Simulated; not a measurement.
## SiC: element substitutions

The reference is SiC in the wurtzite structure (space group P6_3mc, No. 186; a = 3.0753 Å, c = 5.0482 Å).

Each row replaces one element on all its sites; cell and atoms are relaxed.

All numbers come from Kohn–Sham DFT with the r2SCAN functional, run with PAW and 500 eV plane waves, no spin-orbit coupling.

| change | shortest interatomic distance | density | band gap |
|---|---|---|---|
| base | 1.883 Å | 3.22 g/cm³ | 2.65 eV |
| Si → Pb | 2.290 Å | 9.81 g/cm³ | zero |
| C → S | [?] | [?] | [?] |
| C → Be | 2.231 Å | 2.03 g/cm³ | zero |

Question: Some entries are withheld; estimate them.

Answer: 
- C → S, shortest interatomic distance: 2.258 Å
- C → S, density: 2.14 g/cm³
- C → S, band gap: 0.28 eV

Spin-orbit coupling, missing from the scalar runs, can matter with Pb. Whether these cells are dynamically stable was not tested. As relaxed here, PbC, SiS and BeSi are hypothetical phases, not in the database extracts checked. The final runs are not spin-polarised. SiS and BeSi (to P6_3/mmc) changed shape or symmetry markedly on relaxing and may have left the parent's structure type. A zero or small gap of PbC and SiS can be the functional's error rather than a property of the material.
